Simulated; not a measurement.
Given:

```yaml
crystal:
  lattice:
    - [2.10530, 1.21549, 3.60946]
    - [-2.10530, 1.21549, 3.60946]
    - [0.00000, -2.43099, 3.60946]
  atoms:
    - { symbol: Ge, position: [0.99495, 0.99495, 0.99495] }
    - { symbol: Te, position: [0.52605, 0.52605, 0.52605] }
```

All values below come from PBEsol with spin-orbit coupling, rigid bands (plane waves, PAW). Condition of this run: hydrostatic pressure -2 GPa (the target of the relaxation). Cell: cell and atoms relaxed with PBEsol, then loaded as said.

**Question.** What conductivity effective mass do dilute holes have at 300 K?

**Answer.** 0.164 (x), 0.164 (y), 0.25 (z) mₑ.

**Question.** Predict the electron conductivity mass (n e² τ/σ) at 300 K, by direction if it differs.

**Answer.** 0.26 (x), 0.26 (y), 0.111 (z) mₑ.

**Question.** And the band gap?

**Answer.** 0.37 eV at this level; semilocal functionals usually fall short of the measured gap.

Rigid bands, one relaxation time for all states, no polarons.
